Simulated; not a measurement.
Consider InAgTe2 in the chalcopyrite structure (space group I-42d, No. 122).

```xyz
8
Lattice="-3.2843 3.2843 6.4997 3.2843 -3.2843 6.4997 3.2843 3.2843 -6.4997" Properties=species:S:1:pos:R:3 pbc="T T T"
In     0.0000     0.0000     6.4997
In     3.2843     0.0000     3.2499
Te     1.6055     1.6422     1.6249
Te    -1.6422     1.6789     4.8748
Te     1.6789     1.6422     8.1246
Te     4.9265     1.6055    -1.6249
Ag     0.0000     0.0000     0.0000
Ag     0.0000     3.2843     3.2499
```

Cartesian axes are those of the cell as printed.

Computed with PBE/PAW, no spin-orbit coupling.

For the base:

The shortest interatomic distance is 2.813 Å and the pressure comes out as 0.0 GPa.

Perturbation: tensor shear ε_xz = +1.60 % (engineering shear γ = 0.0320); the atoms relax in the strained cell.

**Question.** What does the calculation give for the energy relative to the base, shortest interatomic distance, largest internal atomic displacement and pressure after the change?

**Answer.** The energy increases by 2.1 meV/atom; the shortest interatomic distance shrinks by 0.003 Å, from 2.813 Å to 2.810 Å; the largest internal atomic displacement comes out as 0.034 Å; the pressure (mean of the normal stresses, compression positive) stays 0.0 GPa.

No phonon test of stability was made. The final runs are not spin-polarised.
